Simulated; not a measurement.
A one-dimensional Y body, 11 atoms a period, off equilibrium:

```yaml
crystal:
  lattice:
    - [15.00000, 0.00000, 0.00000]
    - [0.00000, 15.00000, 0.00000]
    - [0.00000, 0.00000, 12.37913]
  atoms:
    - { symbol: Y, position: [0.62078, 0.50000, 0.00000] }
    - { symbol: Y, position: [0.41678, 0.59317, 0.09091] }
    - { symbol: Y, position: [0.47996, 0.37798, 0.18182] }
    - { symbol: Y, position: [0.60121, 0.56665, 0.27273] }
    - { symbol: Y, position: [0.37922, 0.53473, 0.36364] }
    - { symbol: Y, position: [0.54871, 0.38787, 0.45455] }
    - { symbol: Y, position: [0.54871, 0.61213, 0.54545] }
    - { symbol: Y, position: [0.37922, 0.46527, 0.63636] }
    - { symbol: Y, position: [0.60121, 0.43335, 0.72727] }
    - { symbol: Y, position: [0.47996, 0.62202, 0.81818] }
    - { symbol: Y, position: [0.41678, 0.40683, 0.90909] }
```

Calculation: PBE (plane waves to 420 eV, PAW). Mesh 1×1×6. No spin polarisation, so a magnetic state wasn't tested. Periodic along z alone, with about 11 Å of vacuum beside it. A hypothetical model. Fermi–Dirac width 0.05 eV.

Task: What forces act on the atoms (eV/Å, in the order given)?

Result: 
```
atom      Fx      Fy      Fz
----  ------  ------  ------
Y1    -0.996   0.000   0.000
Y2     0.653  -0.753   0.000
Y3     0.142   0.986   0.000
Y4    -0.839  -0.539   0.000
Y5     0.956  -0.281  -0.001
Y6    -0.414   0.906   0.001
Y7    -0.414  -0.906  -0.001
Y8     0.956   0.281   0.001
Y9    -0.839   0.539   0.000
Y10    0.142  -0.986   0.000
Y11    0.653   0.753   0.000
```
